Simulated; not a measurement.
The slab is Si(100) 2x1 dimer surface, one row of 4 dimers, 5 layers, bottom layer H-capped and fixed, every top atom capped by H; cell 7.7 x 15.3 Å; two neighbouring H replaced by OH; about 5 Å thick over the host's atoms, 24 atoms held; the lower dihydride is canted and the layers over it are shifted sideways by a few tenths of an Å, alike in all states. All values below come from PBE-D3(BJ) (plane waves to 420 eV, PAW). Sampling: 2x1x1 k points. The slab states were run without spin polarisation. A thicker slab, a larger cell or a denser mesh can move such energies by a tenth of an eV or more. Energies are static: no zero-point or thermal part.

End point of the saddle search for this step: SiHCl3 exchanges a ligand with a surface O-H group and HCl forms. Atoms near the reaction:

```
atom    x (Å)   y (Å)   z (Å)
------  -----  ------  ------
Si(34)  4.045   8.295   7.512
H(61)   4.650  12.175   9.002
O(62)   4.713   8.173   9.139
H(63)   5.320   7.405   9.686
H(65)   1.362   8.452   9.931
Si(a0)  4.321   9.146  10.538
Cl(a1)  5.762   7.140  11.268
Cl(a2)  5.759  10.411  11.270
Cl(a3)  2.847   8.483  11.832
H(a4)   3.486  10.101   9.740
```

Problem. Which atoms move along the unstable mode, and how sharp is the barrier?

Solution. 
```json
[
 {"atom": "H(63)", "x": "0.18", "y": "-0.10", "z (unit mode)": "0.58"},
 {"atom": "Cl(a1)", "x": "0.28", "y": "-0.37", "z (unit mode)": "-0.29"},
 {"atom": "Si(a0)", "x": "-0.16", "y": "0.21", "z (unit mode)": "-0.25"},
 {"atom": "H(a4)", "x": "-0.14", "y": "0.24", "z (unit mode)": "-0.07"}
]
```
The curvature along the mode is -3.0 eV/Å^2 (its overall sign is arbitrary for the vector); the point lies 0.77 eV over the start.
